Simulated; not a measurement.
# A computed series for BaTiO3: pressure series

Base system: BaTiO₃ (space group R3m, No. 160; a = 5.635 Å, c = 6.926 Å (hexagonal axes)).

Cell and atoms are relaxed at each pressure.

Levels (PAW, earlier PAW set): PBEsol (420 eV, no spin-orbit coupling); HSE06 (420 eV, no SOC); PBEsol+SOC (420 eV, spin-orbit coupling included).

```json
[
 {"pressure (GPa)": "-2", "band gap, PBEsol (eV)": "2.44", "band gap, HSE06 (eV)": "3.93", "band gap, PBEsol+SOC (eV)": "2.43"},
 {"pressure (GPa)": "-1", "band gap, PBEsol (eV)": "2.38", "band gap, HSE06 (eV)": "3.87", "band gap, PBEsol+SOC (eV)": "2.37"},
 {"pressure (GPa)": "0", "band gap, PBEsol (eV)": "2.32", "band gap, HSE06 (eV)": "3.81", "band gap, PBEsol+SOC (eV)": "2.31"},
 {"pressure (GPa)": "0.3", "band gap, PBEsol (eV)": "?", "band gap, HSE06 (eV)": "?", "band gap, PBEsol+SOC (eV)": "?"},
 {"pressure (GPa)": "0.7", "band gap, PBEsol (eV)": "2.28", "band gap, HSE06 (eV)": "3.77", "band gap, PBEsol+SOC (eV)": "2.27"},
 {"pressure (GPa)": "1.5", "band gap, PBEsol (eV)": "2.24", "band gap, HSE06 (eV)": "3.73", "band gap, PBEsol+SOC (eV)": "2.23"},
 {"pressure (GPa)": "3", "band gap, PBEsol (eV)": "2.17", "band gap, HSE06 (eV)": "3.66", "band gap, PBEsol+SOC (eV)": "2.16"},
 {"pressure (GPa)": "5", "band gap, PBEsol (eV)": "2.08", "band gap, HSE06 (eV)": "3.57", "band gap, PBEsol+SOC (eV)": "2.07"},
 {"pressure (GPa)": "10", "band gap, PBEsol (eV)": "1.92", "band gap, HSE06 (eV)": "3.40", "band gap, PBEsol+SOC (eV)": "1.86"}
]
```

Fit E_g = E₀ + αP + βP² to the rows shown and predict the withheld row.

Least squares on the printed values gives 

- PBEsol: E₀ = 2.32 eV, α = -56.1 meV/GPa, β = 1.6 meV/GPa² (largest residual 0.00 eV); this predicts 2.30 eV, and the run gives 2.30 eV, in agreement
- HSE06: E₀ = 3.81 eV, α = -55.8 meV/GPa, β = 1.5 meV/GPa² (largest residual 0.00 eV); this predicts 3.79 eV, and the run gives 3.79 eV, in agreement
- PBEsol+SOC: E₀ = 2.31 eV, α = -54.5 meV/GPa, β = 0.94 meV/GPa² (largest residual 0.01 eV); this predicts 2.30 eV, and the run gives 2.29 eV, in agreement.

Single points use the geometry relaxed with PBEsol. HSE06 gaps are upper bounds (no full band path). The spin-orbit shifts are approximate. Load acts through the strain it causes; cell and atoms are relaxed under it. At 10 GPa the relaxed crystal is almost cubic: its polar distortion has nearly vanished, so the fits run from the polar phase to the edge of the cubic one, and their coefficients don't describe either phase alone. Stability against other distortions was not tested. Competing high-pressure phases were not computed. The runs without spin-orbit coupling are not spin-polarised. This is not the structure that BaTiO3 has at room temperature and ambient pressure.
